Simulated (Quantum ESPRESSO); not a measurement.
Output of a Quantum ESPRESSO run (abridged):

```
     Message from routine setup:
     using ibrav=0 with symmetry is DISCOURAGED, use correct ibrav instead
     G-vector sticks info
     --------------------
     sticks:   dense  smooth     PW     G-vecs:    dense   smooth      PW
     Sum        1915     955    271                97391    34357    5279

     bravais-lattice index     =            0
     lattice parameter (alat)  =       8.3223  a.u.
     unit-cell volume          =     719.7122 (a.u.)^3
     number of atoms/cell      =            6
     number of atomic types    =            3
     number of electrons       =        90.00
     number of Kohn-Sham states=           54
     kinetic-energy cutoff     =      50.0000  Ry
     charge density cutoff     =     400.0000  Ry
     scf convergence threshold =      1.0E-11
     mixing beta               =       0.7000
     number of iterations used =            8  plain     mixing
     Exchange-correlation= SLA  PW   PSX  PSC
                           (   1   4  10   8   0   0   0)

     crystal axes: (cart. coord. in units of alat)
               a(1) = (   1.000000   0.000000   0.000000 )
               a(2) = (  -0.500000   0.866025   0.000000 )
               a(3) = (   0.000000   0.000000   1.441785 )

     reciprocal axes: (cart. coord. in units 2 pi/alat)
               b(1) = (  1.000000  0.577350 -0.000000 )
               b(2) = (  0.000000  1.154701  0.000000 )
               b(3) = (  0.000000 -0.000000  0.693585 )

     ./hf_pbesol_v1.uspp.F.UPF
     Pseudo is Ultrasoft + core correction, Zval = 12.0
     Using radial grid of  921 points,  8 beta functions with:
     Q(r) pseudized with  6 coefficients,  rinner =    1.200   1.200   1.200
                                                       1.200   1.200   1.200
                                                       1.200

     ./cu_pbesol_v1.2.uspp.F.UPF
     Pseudo is Ultrasoft + core correction, Zval = 19.0
     Using radial grid of  867 points,  6 beta functions with:
     Q(r) pseudized with  8 coefficients,  rinner =    1.150   1.150   1.150
                                                       1.150   1.150

     ./sn_pbesol_v1.4.uspp.F.UPF
     Pseudo is Ultrasoft + core correction, Zval = 14.0
     Using radial grid of  891 points,  6 beta functions with:
     Q(r) pseudized with  8 coefficients,  rinner =    1.350   1.350   1.350
                                                       1.350   1.350

     atomic species   valence    mass     pseudopotential
     Hf               12.00   178.49000     Hf( 1.00)
     Cu               19.00    63.54600     Cu( 1.00)
     Sn               14.00   118.71000     Sn( 1.00)

     12 Sym. Ops. (no inversion) found ( 6 have fractional translation)

   Cartesian axes

     site n.     atom                  positions (alat units)
         1        Hf     tau(   1) = (   0.0000000   0.0000000   0.0070936  )
         2        Hf     tau(   2) = (   0.0000000   0.0000000   0.7279860  )
         3        Cu     tau(   3) = (   0.0000000   0.5773503   0.9898286  )
         4        Cu     tau(   4) = (   0.5000000   0.2886751   0.2689361  )
         5        Sn     tau(   5) = (   0.0000000   0.5773503   0.3753687  )
         6        Sn     tau(   6) = (   0.5000000   0.2886751   1.0962611  )

     number of k points=    10  Gaussian smearing, width (Ry)=  0.0037
                       cart. coord. in units 2pi/alat
        k(    1) = (   0.0000000   0.0000000   0.0000000), wk =   0.0266667
        k(    2) = (   0.0000000   0.0000000   0.2311949), wk =   0.0533333
        k(    3) = (   0.0000000   0.2309401   0.0000000), wk =   0.1600000
   [... 7 lines left out ...]

     Dense  grid:    97391 G-vectors     FFT dimensions: (  54,  54,  80)

     Smooth grid:    34357 G-vectors     FFT dimensions: (  40,  40,  60)

     Initial potential from superposition of free atoms

     starting charge      81.9999, renormalised to      90.0000

     negative rho (up, down):  2.364E-01 0.000E+00

     Self-consistent Calculation

     iteration #  1     ecut=    50.00 Ry     beta= 0.70
     Davidson diagonalization with overlap
     ethr =  1.00E-02,  avg # of iterations =  6.1

     negative rho (up, down):  2.034E-01 0.000E+00

     total energy              =   -1327.73581525 Ry
     estimated scf accuracy    <     156.08920168 Ry

     iteration #  2     ecut=    50.00 Ry     beta= 0.70
     Davidson diagonalization with overlap
     ethr =  1.00E-02,  avg # of iterations =  5.4

     negative rho (up, down):  1.829E-01 0.000E+00

     total energy              =   -1428.48788672 Ry
     estimated scf accuracy    <     318.53181090 Ry

     iteration #  3     ecut=    50.00 Ry     beta= 0.70
     Davidson diagonalization with overlap
     ethr =  1.00E-02,  avg # of iterations =  4.2

     negative rho (up, down):  2.159E-01 0.000E+00

     total energy              =   -1442.04368766 Ry
     estimated scf accuracy    <      49.05745189 Ry

   [... 16 blocks of this kind left out ...]

     iteration # 20     ecut=    50.00 Ry     beta= 0.70
     Davidson diagonalization with overlap
     ethr =  3.39E-13,  avg # of iterations =  4.3

     negative rho (up, down):  2.252E-01 0.000E+00

     total energy              =   -1442.07272654 Ry
     estimated scf accuracy    <          2.3E-10 Ry

     iteration # 21     ecut=    50.00 Ry     beta= 0.70
     Davidson diagonalization with overlap
     ethr =  2.60E-13,  avg # of iterations =  2.0

     negative rho (up, down):  2.252E-01 0.000E+00

     End of self-consistent calculation

          k = 0.0000 0.0000 0.0000 (  4299 PWs)   bands (ev):

   -97.2920 -97.2919 -54.8686 -54.8686 -54.8686 -54.8686 -54.7575 -54.7573
   -46.5126 -46.4930 -15.2857 -15.2857 -15.2439 -15.2374 -15.2374 -14.8159
    -5.5278  -5.5278  -5.5145  -5.5145  -5.5010  -5.4993  -5.4903  -5.4903
    -5.4776  -5.4776   4.6992   7.6806   9.6948  11.1015  11.1015  11.5818
    11.5818  11.9091  11.9091  11.9140  12.2210  12.2210  12.6332  13.4403
    13.4403  14.5367  15.4407  15.4407  16.5106  16.5106  16.8466  17.4317
    17.4317  18.0563  18.8911  18.8911  19.4953  19.4955

          k = 0.0000 0.0000 0.2312 (  4311 PWs)   bands (ev):

   -97.2920 -97.2920 -54.8686 -54.8686 -54.8686 -54.8686 -54.7574 -54.7574
   -46.5077 -46.4979 -15.2737 -15.2737 -15.2495 -15.2495 -15.1399 -14.9260
    -5.5197  -5.5197  -5.5127  -5.5127  -5.4999  -5.4984  -5.4928  -5.4928
    -5.4861  -5.4861   5.1631   6.4367  10.9062  11.2251  11.2251  11.4606
    11.4606  11.7201  11.9653  11.9653  12.0998  12.0998  13.3431  13.9347
    13.9347  14.7975  15.1484  15.1484  15.8357  15.8357  16.6329  16.9444
    16.9870  16.9870  19.4305  19.4862  19.6304  19.6304

   [... 8 blocks of this kind left out ...]

     the Fermi energy is    15.8778 ev

!    total energy              =   -1442.07272654 Ry
     estimated scf accuracy    <          7.2E-13 Ry
     smearing contrib. (-TS)   =      -0.00013235 Ry
     internal energy E=F+TS    =   -1442.07259419 Ry

     The total energy is F=E-TS. E is the sum of the following terms:
     one-electron contribution =    -779.38060653 Ry
     hartree contribution      =     445.72911164 Ry
     xc contribution           =    -312.90164213 Ry
     ewald contribution        =    -795.51945716 Ry

     convergence has been achieved in  21 iterations

     negative rho (up, down):  2.252E-01 0.000E+00

     Forces acting on atoms (cartesian axes, Ry/au):

     atom    1 type  1   force =     0.00000000   -0.00000000   -0.00284374
     atom    2 type  1   force =     0.00000000    0.00000000   -0.00284374
     atom    3 type  2   force =     0.00000000    0.00000000    0.00446153
     atom    4 type  2   force =     0.00000000   -0.00000000    0.00446153
     atom    5 type  3   force =     0.00000000   -0.00000000   -0.00161779
     atom    6 type  3   force =     0.00000000   -0.00000000   -0.00161779

     Total force =     0.007824     Total SCF correction =     0.000001

     negative rho (up, down):  2.252E-01 0.000E+00
          total   stress  (Ry/bohr**3)                   (kbar)     P=        1.54
   0.00003224   0.00000000   0.00000000            4.74        0.00        0.00
   0.00000000   0.00003224   0.00000000            0.00        4.74        0.00
   0.00000000   0.00000000  -0.00003316            0.00        0.00       -4.88

   JOB DONE.
```

### Question
What input produced this log?

### Answer
Other spellings and defaults could give the same log, and not every line can be read from it. The input that was run (DFT, PBEsol, plane waves, GBRV 1.5 ultrasoft (PBESOL) pseudopotentials):

```fortran
&CONTROL
 calculation = 'scf'
 prefix = 'scf'
 outdir = './work'
 pseudo_dir = './'
 tprnfor = .true.
 tstress = .true.
/
&SYSTEM
 ibrav = 0
 nat = 6
 ntyp = 3
 ecutwfc = 50
 ecutrho = 400
 occupations = 'smearing'
 smearing = 'gauss'
 degauss = 0.0036749
/
&ELECTRONS
 conv_thr = 1.0e-11
/
ATOMIC_SPECIES
Hf   178.4900  hf_pbesol_v1.uspp.F.UPF
Cu    63.5460  cu_pbesol_v1.2.uspp.F.UPF
Sn   118.7100  sn_pbesol_v1.4.uspp.F.UPF
ATOMIC_POSITIONS {angstrom}
Hf    0.00000000    0.00000000    0.03123988
Hf    0.00000000    0.00000000    3.20602388
Cu    0.00000000    2.54262957    4.35916892
Cu    2.20198180    1.27131478    1.18438492
Sn    0.00000000    2.54262957    1.65311003
Sn    2.20198180    1.27131478    4.82789403
K_POINTS {automatic}
5 5 3  0 0 0
CELL_PARAMETERS {bohr}
   8.32228506     0.00000000     0.00000000
  -4.16114253     7.20731028     0.00000000
   0.00000000     0.00000000    11.99894453
```

The starting cell comes from a database of computed structures (which also holds hypothetical and non-ambient phases and stackings), without a prior relaxation at this level. Its lattice was rescaled by a random factor within 2.5 % of one. Spin polarisation is off.
